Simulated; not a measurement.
Al4W: pressure 3 GPa

Base system: Al4W (space group Cm, No. 8; a = 5.243 Å, b = 17.686 Å, c = 5.202 Å, α = γ = 90.00°, β = 99.94°; a cell from a computed database, its experimental status unchecked).

Now apply this change: a hydrostatic pressure of 3 GPa.

Computed with PBEsol, PAW, 420 eV (without spin-orbit coupling). Settings: 8×8×8 k-points, 0.05 eV Fermi–Dirac smearing.

The shortest interatomic distance decreases by 0.024 bohr to 4.777 bohr and the enthalpy H = E + PV relative to the base's energy comes out as +0.29 eV/atom. The band gap is still zero.

Load acts through the strain it causes; cell and atoms are relaxed under it. No phonon test of stability was made. The final runs are not spin-polarised.
